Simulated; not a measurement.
**C2/m GeAs under a change: isotropic strain +1.76 %**

Consider GeAs (space group C2/m, No. 12; a = 15.2306 Å, b = 3.8240 Å, c = 9.3930 Å, α = γ = 90.00°, β = 99.33°; the known layered form of GeAs, relaxed here from a generated start; the b axis, along Cartesian y, lies in the layers).

Modification: an isotropic linear strain of +1.76 %, atoms relaxed at fixed cell.

All numbers come from PBEsol, without spin-orbit coupling. k-mesh 7×7×3 (Γ-centred); smearing 0.05 eV (Fermi–Dirac).

The volume per atom increases by 1.21 Å³ to 23.70 Å³ and the shortest interatomic distance rises by 0.9 pm, from 245.2 pm to 246.1 pm. The energy goes up by 8.8 meV/atom and the pressure (mean of the normal stresses, compression positive) goes from zero to -2.2 GPa. The band gap goes from 0.17 eV to zero and the largest internal atomic displacement comes out as 0.069 Å.

Final structure:

```
GeAs
1.0
    7.74933    -1.94565     0.00000
    7.74933     1.94565     0.00000
   -1.54961     0.00000     9.43183
Ge As
6 6
Direct
  0.62619   0.62619   0.92540
  0.37381   0.37381   0.07460
  0.74598   0.74598   0.78500
  0.25402   0.25402   0.21500
  0.06874   0.06874   0.59030
  0.93126   0.93126   0.40970
  0.03162   0.03162   0.83681
  0.96838   0.96838   0.16319
  0.34790   0.34790   0.81104
  0.65210   0.65210   0.18896
  0.66158   0.66158   0.54232
  0.33842   0.33842   0.45768
```

Cost of the whole job for the changed cell (relaxation, final SCF and bands): very roughly 8 core-minutes.

Stability against distortions was not tested. All final runs are without spin polarisation. No dispersion term is included in the PBEsol runs. Gaps under 0.05 eV, about the width of the smearing, are given as zero. The zero or small gap of GeAs can change with the level of theory.
